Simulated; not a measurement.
The starting structures come from a database of crystals and need not be the phases stable at ambient conditions.

By PBEsol, the system below comes out a metal.

Given:

```
Al3Sc
1.0
    4.08781     0.00000     0.00000
    0.00000     4.08781     0.00000
    0.00000     0.00000     4.08781
Sc Al
1 3
Direct
  0.00000   0.00000   0.00000
  0.50000   0.00000   0.50000
  0.00000   0.50000   0.50000
  0.50000   0.50000   0.00000
```

Space group of this cell: Pm-3m, Cu3Au type. The cell is taken as given; by PBEsol its mean pressure is -1.1 GPa.

The current runs along the normal of the first two printed vectors, the (001) plane. All runs by the program, plane waves and PAW, without spin-orbit coupling; the base is PBEsol. G/A is the ballistic conductance of the perfect crystal per area, from channels counted on a 24 × 24 mesh across the current (22 × 22 where the lengths across it are scaled by 1.02). The smallest differences between rows are within the noise of these meshes.

```json
[
 {"run": "base", "mean pressure (GPa)": "-1.1", "G/A, both spins (10¹⁵ S/m²)": "0.58"},
 {"run": "all lengths scaled by 0.98", "mean pressure (GPa)": "4.9", "G/A, both spins (10¹⁵ S/m²)": "(withheld)"},
 {"run": "all lengths scaled by 1.02", "mean pressure (GPa)": "-5.6", "G/A, both spins (10¹⁵ S/m²)": "0.58"},
 {"run": "lengths across the current scaled by 0.98, ions clamped", "mean pressure (GPa)": "2.8", "G/A, both spins (10¹⁵ S/m²)": "0.58"},
 {"run": "lengths across the current scaled by 1.02, ions clamped", "mean pressure (GPa)": "-4.2", "G/A, both spins (10¹⁵ S/m²)": "(withheld)"},
 {"run": "lengths along the current scaled by 0.97, ions clamped", "mean pressure (GPa)": "1.8", "G/A, both spins (10¹⁵ S/m²)": "0.62"},
 {"run": "lengths along the current scaled by 1.03, ions clamped", "mean pressure (GPa)": "-3.4", "G/A, both spins (10¹⁵ S/m²)": "0.56"}
]
```

### Question
Some entries are withheld; supply them.

### Answer

- all lengths scaled by 0.98, G/A, both spins (10¹⁵ S/m²): 0.59
- lengths across the current scaled by 1.02, ions clamped, G/A, both spins (10¹⁵ S/m²): 0.60
